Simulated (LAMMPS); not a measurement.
Melts of Cu (fcc) with 10 % of Cu sites Ni cooled to 300 K at several rates.

Computed with classical MD, pair style eam/alloy, file CuNi.eam.alloy (LAMMPS).

```tsv
cooling rate (K/s)	energy above the crystal	state	density	coordination number of Cu by Ni	rough cost
1e+12	0.027 eV/atom	crystallised	8.65 g/cm³ (one sample)	1.19 (counted to 3.10 Å)	70 core-minutes
1e+13	0.028 eV/atom	crystallised	8.60 g/cm³ (one sample, still densifying at 300 K while averaged)	1.20 (counted to 3.10 Å)	12 core-minutes
1e+14	0.082 eV/atom	glass	8.48 g/cm³ (one sample)	1.25 (counted to 3.30 Å)	5 core-minutes
```

Costs are rough and include melting and analysis.

Caution (rows 1e+12; 1e+13): the cell keeps the atom count and shape of the starting crystal, which eases freezing.
